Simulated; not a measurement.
# Response to strain in Ca

The reference is Ca in the fcc (Cu type) structure (space group Fm-3m, No. 225; a = 5.4558 Å; relaxed with 0.1 eV smearing). Axes: x, y, z lie along the cube axes.

Strains are applied to the cell and any free atomic positions relax; under biaxial strain the out-of-plane vector relaxes too; under stress the whole cell relaxes.

The values are results of PBEsol (PAW, no SOC), not measurements.

Notes on the quantities. energy relative to the base: free energy F; pressure: mean of the normal stresses, compression positive.

```json
[
 {"variant": "base", "energy relative to the base": "0 meV/atom", "space group": "Fm-3m (No. 225)", "pressure": "0.0 GPa", "shortest interatomic distance": "3.858 Å"},
 {"variant": "biaxial strain +1.30 %, plane normal [001], relaxed out of plane", "energy relative to the base": "+0.7 meV/atom", "space group": "I4/mmm (No. 139)", "pressure": "-0.1 GPa", "shortest interatomic distance": "3.848 Å"},
 {"variant": "isotropic strain −3.17 %", "energy relative to the base": "+22 meV/atom", "space group": "Fm-3m (No. 225)", "pressure": "2.0 GPa", "shortest interatomic distance": "3.736 Å"},
 {"variant": "isotropic strain −0.35 %", "energy relative to the base": "+0.3 meV/atom", "space group": "Fm-3m (No. 225)", "pressure": "0.2 GPa", "shortest interatomic distance": "3.844 Å"},
 {"variant": "tensor shear ε_yz = −0.58 %", "energy relative to the base": "+0.3 meV/atom", "space group": "Immm (No. 71)", "pressure": "0.0 GPa", "shortest interatomic distance": "3.835 Å"},
 {"variant": "uniaxial stress, 2 GPa tension along z", "energy relative to the base": "+26 meV/atom", "space group": "I4/mmm (No. 139)", "pressure": "–", "shortest interatomic distance": "3.716 Å"}
]
```

Stability under load was not tested beyond the relaxation.
